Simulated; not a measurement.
The reference is Au in the fcc (Cu type) structure (space group Fm-3m, No. 225; a = 4.158 Å; relaxed with 0.1 eV smearing). Axes: x, y, z lie along the cube axes.

(Cell as relaxed with PBE.)

Levels (PAW): PBE (420 eV, without spin-orbit coupling); r2SCAN (500 eV, no spin-orbit coupling).

Each level relaxes its own structure.

```json
[
 {"base": "volume per atom", "PBE": "17.97 Å³", "r2SCAN": "17.54 Å³"},
 {"base": "lattice parameter a", "PBE": "4.158 Å", "r2SCAN": "4.125 Å"},
 {"base": "band gap", "PBE": "zero", "r2SCAN": "zero"}
]
```

The change: compressive biaxial strain of 3.74 % in the plane normal to [001], as in epitaxy on a mismatched substrate; the out-of-plane cell vector and the atoms relax.

```csv
quantity,PBE,r2SCAN
ratio −ε⊥/ε∥,1.70,(withheld)
shortest interatomic distance,2.830 Å,(withheld)
"pressure (mean of the normal stresses, compression positive)",2.7 GPa,(withheld)
```

Q: What does r2SCAN give?

A: 
- ratio −ε⊥/ε∥, r2SCAN: 1.74
- shortest interatomic distance, r2SCAN: 2.807 Å
- pressure (mean of the normal stresses, compression positive), r2SCAN: 2.7 GPa

PBE's ratio −ε⊥/ε∥ lies 0.04 below r2SCAN's; PBE's shortest interatomic distance lies 0.023 Å above r2SCAN's (0.8 %); the two agree on the pressure. Neither level is exact; r2SCAN is the comparison here, not a measurement.

Whether these cells are dynamically stable was not tested.
